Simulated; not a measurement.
Starting geometry of a relaxation of a model of amorphous B$_{32}$N$_{30}$O$_{3}$, as a machine-learned potential (CHGNet) left it. It is a model cell: composition and starting density were chosen by hand, and all elements were melted together.

```
B32N30O3
1.0
    8.77614     0.00000     0.00000
    0.00000     8.77614     0.00000
    0.00000     0.00000     8.77614
B N O
32 30 3
Direct
  0.59851   0.69088   0.09846
  0.74199   0.93392   0.13910
  0.55434   0.29189   0.22512
  0.44613   0.25159   0.89126
  0.27435   0.92126   0.30109
  0.62338   0.95300   0.62617
  0.33770   0.78948   0.03494
  0.98224   0.37525   0.35698
  0.68445   0.90837   0.89075
  0.39541   0.46228   0.70410
  0.02375   0.08773   0.37526
  0.02164   0.88494   0.45900
  0.30656   0.55528   0.43638
  0.77100   0.30744   0.94022
  0.25998   0.99300   0.87854
  0.10286   0.82897   0.83716
  0.62072   0.66414   0.65472
  0.50186   0.04749   0.37857
  0.20305   0.42830   0.90147
  0.12516   0.44418   0.63099
  0.36676   0.51263   0.11178
  0.83861   0.20282   0.19025
  0.10656   0.51925   0.19364
  0.46098   0.79079   0.47578
  0.77500   0.03475   0.41138
  0.94892   0.54144   0.83701
  0.05441   0.59686   0.44474
  0.39826   0.05846   0.10943
  0.53419   0.55809   0.29548
  0.78019   0.47547   0.21803
  0.91541   0.71843   0.65739
  0.64831   0.43951   0.81467
  0.91648   0.00951   0.48461
  0.37234   0.10475   0.94713
  0.94574   0.49086   0.22869
  0.12589   0.95685   0.35252
  0.20604   0.48116   0.06385
  0.25983   0.82468   0.89735
  0.32664   0.91550   0.14554
  0.67636   0.83360   0.03453
  0.78648   0.03640   0.23819
  0.17793   0.58446   0.33078
  0.00814   0.44596   0.50762
  0.44049   0.65953   0.06518
  0.63103   0.05259   0.48456
  0.34627   0.37036   0.83651
  0.48094   0.13798   0.23393
  0.45390   0.42600   0.22680
  0.69514   0.98384   0.76774
  0.71698   0.32367   0.23132
  0.39664   0.92483   0.41035
  0.60689   0.29825   0.89387
  0.67673   0.60959   0.21982
  0.08273   0.44977   0.79389
  0.28138   0.48351   0.58562
  0.55227   0.52418   0.71240
  0.01448   0.73745   0.52200
  0.44883   0.63586   0.40941
  0.54759   0.80368   0.60995
  0.80713   0.46126   0.86819
  0.98440   0.22353   0.29889
  0.97726   0.71946   0.81413
  0.11209   0.99397   0.80921
  0.77534   0.65811   0.63170
  0.86182   0.21137   0.02315
```

These are PBE, scalar-relativistic without spin-orbit coupling (plane waves to 420 eV, PAW) values and carry that method's errors. Sampling: one k-point at (1/4, 1/4, 1/4); Fermi-Dirac width 0.02 eV; no spin polarisation. The cell is held.

Bonds are counted up to B-B 1.97 Å, B-N 1.84 Å, B-O 1.80 Å, N-N 1.70 Å, N-O 1.64 Å, O-O 1.58 Å. Two cations that share two anions don't count as bonded, nor two that share one unless they lie closer than B-B 1.80 Å.

Q: What does the relaxation do?

A: The energy falls by 13 meV/atom in 11 steps, and the largest force component goes from 1.47 to 0.026 eV/Å. The calculation finished and met its thresholds. Stress components of up to 3.6 GPa stay. Mean coordination at one set of cut-offs (metal atoms count anions alone where O, N, F or Cl are present): B 2.97 to 3.00, N 2.97 to 3.00, O 2.00 to 2.00. A later run seeded with moments lost them.

Q: Which 12 atoms move most, and how (Å, apart from the cell's own change and a common shift)?

A: 
```json
[
 {"atom": "O63", "dx": "0.15", "dy": "-0.05", "dz": "-0.33"},
 {"atom": "N35", "dx": "0.03", "dy": "0.13", "dz": "0.29"},
 {"atom": "B27", "dx": "-0.22", "dy": "-0.06", "dz": "-0.21"},
 {"atom": "N57", "dx": "-0.22", "dy": "-0.02", "dz": "-0.20"},
 {"atom": "B16", "dx": "0.12", "dy": "-0.04", "dz": "-0.20"},
 {"atom": "N62", "dx": "0.06", "dy": "-0.01", "dz": "-0.19"},
 {"atom": "N51", "dx": "0.07", "dy": "-0.10", "dz": "-0.12"},
 {"atom": "B8", "dx": "0.04", "dy": "-0.08", "dz": "0.13"},
 {"atom": "B10", "dx": "-0.03", "dy": "0.09", "dz": "0.13"},
 {"atom": "N55", "dx": "-0.04", "dy": "0.10", "dz": "0.12"},
 {"atom": "B31", "dx": "-0.06", "dy": "-0.01", "dz": "-0.12"},
 {"atom": "B30", "dx": "0.01", "dy": "0.08", "dz": "0.10"}
]
```
